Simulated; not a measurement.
Consider an 18-atom supercell of HfO₂ in the fluorite structure (space group Fm-3m, No. 225; a = 5.098 Å) at its relaxed geometry.

The values are results of PBE (PAW, no SOC), not measurements.

Base values:

* **Pressure**: 0.0 GPa

Modification: one H atom is added in an open site, starting 2.21 Å from the nearest host atom, atoms relaxed at fixed cell, starting from a slightly rattled geometry.

### Question
How does this affect the final site of the added atom?

### Answer
The H atom stays near the centre of the empty cube of eight O, which are its nearest neighbours. Farther out are 6 Hf at 2.53–2.55 Å (octahedral). This is the site reached from this one start; one with H bonded to O may lie lower.

### Question
Estimate the effect on the total moment of the cell.

### Answer
The total moment of the cell is 1.0 μB.

### Question
How does this affect the pressure?

### Answer
The pressure goes from zero to 1.9 GPa.

HfO₂ itself is non-magnetic; the moment comes from the odd electron that the H atom brings. In so small a cell the defect repeats every few ångströms: this is an ordered compound, not a dilute defect. The defect cell is spin-polarised and ends with 1.0 μB. This is not the structure that HfO2 has at room temperature and ambient pressure.
